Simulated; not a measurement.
**Be on the Ga site (zinc-blende GaAs host)**

Level of theory: PBE, PAW (plane waves to 420 eV). The supercell holds 64 host sites (2×2×2 repeats of a cell of 8 atoms), with a 2×2×2 shifted k-point sampling for the final energies. Site at the start: the Ga site. Charged cells carry a point-charge image correction with potential alignment at far atoms. Dielectric constants: PBE linear response of the host. Host gap at this level: 0.16 eV. Finite-size and sampling errors can reach tenths of an eV here. PBE nearly closes this host's gap, but that isn't why the neutral cell holds a hole in the valence band: Be has one valence electron fewer than Ga and is a shallow acceptor. Spin–orbit coupling is left out. Each state is the lowest found from its start.

Charges with a result: +1, 0, −1. Others weren't obtained, and one of them could lie lower, also by skipping a charge.

```
charge         moment (μB)  largest move off a lattice site (Å)  image correction with alignment (eV)
------  ------------------  -----------------------------------  ------------------------------------
+1*     not spin-polarised                                 0.18                                     –
0*                quenched                                 0.18                                     –
−1      not spin-polarised                                 0.17                                  0.20
```

* At this level the carrier isn't localised at the defect: at charge +1 holes occupy the valence band; at charge 0 holes occupy the valence band. Such a state is shallow or no state of the defect, and this cell gives it no level.

Starting moments that weren't kept: charge 0 began with 1 μB and ended with 0.0.
